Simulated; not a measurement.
```xyz
45
Lattice="5.8900 0.0000 0.0000 0.0000 5.8900 0.0000 0.0000 0.0000 53.5256" Properties=species:S:1:pos:R:3 pbc="T T T"
Cs     0.0000     0.0000     0.0120
Br     2.9450     2.9450     0.0187
Pb     2.9450     2.9450     3.0491
Br     2.9450     0.0000     3.0457
Br     0.0000     2.9450     3.0457
Cs     0.0000     0.0000     6.0770
Br     2.9450     2.9450     6.0781
Pb     2.9450     2.9450     9.1078
Br     2.9450     0.0000     9.1078
Br     0.0000     2.9450     9.1078
Cs     0.0000     0.0000    12.1385
Br     2.9450     2.9450    12.1374
Pb     2.9450     2.9450    15.1664
Br     2.9450     0.0000    15.1699
Br     0.0000     2.9450    15.1699
Cs     0.0000     0.0000    18.2035
Br     2.9450     2.9450    18.1969
Sn     2.9450     2.9450    21.1422
Br     2.9450     0.0000    21.1450
Br     0.0000     2.9450    21.1450
Cs     0.0000     0.0000    24.0904
Br     2.9450     2.9450    24.0893
Sn     2.9450     2.9450    27.0351
Br     2.9450     0.0000    27.0358
Br     0.0000     2.9450    27.0358
Cs     0.0000     0.0000    29.9808
Br     2.9450     2.9450    29.9805
Sn     2.9450     2.9450    32.9256
Br     2.9450     0.0000    32.9258
Br     0.0000     2.9450    32.9258
Cs     0.0000     0.0000    35.8706
Br     2.9450     2.9450    35.8706
Sn     2.9450     2.9450    38.8156
Br     2.9450     0.0000    38.8154
Br     0.0000     2.9450    38.8154
Cs     0.0000     0.0000    41.7603
Br     2.9450     2.9450    41.7607
Sn     2.9450     2.9450    44.7060
Br     2.9450     0.0000    44.7053
Br     0.0000     2.9450    44.7053
Cs     0.0000     0.0000    47.6508
Br     2.9450     2.9450    47.6519
Sn     2.9450     2.9450    50.5989
Br     2.9450     0.0000    50.5962
Br     0.0000     2.9450    50.5962
```

Calculation: PBE (plane waves to 420 eV, PAW). Scalar-relativistic, without spin–orbit coupling; with elements this heavy it can move edges by tenths of an eV. Its k-point mesh 5×5×1, Fermi–Dirac width 0.01 eV.

### Question
This cell holds two materials in layers. Name them, and give its gap.

### Answer
A (001) superlattice of 3 unit cells of CsPbBr3 and 6 of CsSnBr3 (both in the cubic perovskite type), in-plane lattice that of CsSnBr3; the cell holds Cs9Br27Pb3Sn6 (CsPbBr3 and CsSnBr3 held in this type, which need not be the stable form; untilted and non-polar, as the cell's symmetry holds it, where a distortion can lie lower).
strain of bulk CsPbBr3 held on this lattice, in plane and along the normal: -1.83 %, then +0.56 %
PBE gap of the superlattice over the mesh and listed points off it: 0.82 eV
